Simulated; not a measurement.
Several settings converged on HfTc (Pm-3m, 2 atoms in the cell)

```
CELL_PARAMETERS angstrom
      3.23113     0.00000     0.00000
      0.00000     3.23113     0.00000
      0.00000     0.00000     3.23113
ATOMIC_POSITIONS crystal
  Hf 0.00000 0.00000 0.00000
  Tc 0.50000 0.50000 0.50000
```

Base method: LDA (PW92), default PAW files made with PBE (plane waves).

Base settings: basis.ecutwfc = 500 eV; kpoints.mp_grid.grid = 10 10 10; hamiltonian.xc = lda; hamiltonian.pseudopotentials = {kind: paw} (the program's default PAW files); scf.occupations.method = gaussian; scf.occupations.width = 0.1 eV.

Core times come from one kind of shared machine, to one figure; runs under 30 s give none.

**Zone-centre phonons against the cutoff**

In this ladder: phonons.method = dfpt.

The mesh stays at the base's, so the ladder's end is converged at best in this setting alone.

Frequencies are those of the unrelaxed cell, without the LO-TO term of polar crystals.

Only quantities that move along the ladder and can be compared are tabulated.

| basis.ecutwfc | highest zone-centre frequency (cm⁻¹) | core time / last (rough) |
|---|---|---|
| 250 eV | 200.2 | – |
| 300 eV | 199.5 | – |
| 350 eV | 187.5 | – |
| 425 eV | 186.6 | – |
| 500 eV | 186.8 | 0.5 |
| 600 eV | 186.8 | 0.8 |
| 750 eV | 186.8 | 1 |

Coarsest basis.ecutwfc that holds the highest zone-centre frequency within 10 cm⁻¹ of the last step, with all finer ones: 350 eV; the step before is off by 13 cm⁻¹.

Two neighbours can agree and both be off: 250 eV and 300 eV differ by 0.7 cm⁻¹ in the highest zone-centre frequency, yet lie about 13 cm⁻¹ from the last step.

**The force threshold of a relaxation**

On HfTc (P4mm, 2 atoms in the cell): one atom moved by 0.15 angstrom.

In this ladder: relax = atoms.

The mesh stays at the base's, so the ladder's end is converged at best in this setting alone.

Only quantities that move along the ladder and can be compared are tabulated.

```tsv
relax.f_tol	largest force left (eV/Å)	relaxation steps	core time / last (rough)
0.2 eV/Å	0.0177	4	0.7
0.1 eV/Å	0.0177	4	0.7
0.05 eV/Å	0.0177	4	0.7
0.03 eV/Å	0.0177	4	0.7
0.02 eV/Å	0.0177	4	0.6
0.01 eV/Å	0.0000	5	0.9
0.005 eV/Å	0.0000	5	0.9
0.002 eV/Å	0.0000	6	1
0.001 eV/Å	0.0000	6	1
```

Coarsest relax.f_tol that holds the largest force left within 0.005 eV/Å of the last step, with all finer ones: 0.01 eV/Å; the step before is off by 0.018 eV/Å.

On the base run: the starting cell comes from a database of computed structures (which also holds hypothetical and non-ambient phases and stackings), without a prior relaxation at this level. Its lattice was rescaled by up to half a per cent. Spin polarisation is off. In the base run, with a pressure of about -6 GPa the cell is away from its equilibrium volume at this level.

Keys are those of the program.
